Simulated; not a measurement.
**In2HgTe4 (space group I-4, No. 82)**

```yaml
crystal:
  lattice:
    - [-3.11570, 3.11570, 6.20232]
    - [3.11570, -3.11570, 6.20232]
    - [3.11570, 3.11570, -6.20232]
  atoms:
    - { symbol: In, position: [0.75000, 0.25000, 0.50000] }
    - { symbol: Hg, position: [0.00000, 0.00000, 0.00000] }
    - { symbol: Te, position: [0.36145, 0.42101, 0.50297] }
    - { symbol: Te, position: [0.57899, 0.08196, 0.94044] }
    - { symbol: Te, position: [0.91804, 0.85848, 0.49703] }
    - { symbol: Te, position: [0.14152, 0.63855, 0.05956] }
    - { symbol: In, position: [0.50000, 0.50000, 0.00000] }
```

Calculations: Kohn–Sham DFT with the PBEsol functional, run with PAW and 420 eV plane waves, spin-orbit coupling left out. Γ-centred 8×8×8 mesh, Fermi–Dirac width 0.05 eV.

Volume per atom: 34.41 Å³
Density: 6.49 g/cm³
Band gap: 0.50 eV, direct at Γ
Electron mass: 0.096 mₑ along c, 0.047 mₑ across
Lowest conduction-band minima above the VBM: Γ 0.50 eV; X (0, 0, 1/2) 0.85 eV; M (1/2, 1/2, 1/2) 0.97 eV
Total energy: -7475.241 eV/atom (σ→0; compares only within this code and set-up)

Spin-orbit coupling, missing from the scalar runs, can matter with Hg and Te. Effective masses come from finite differences of ±0.01 Å⁻¹. No phonon test of stability was made.
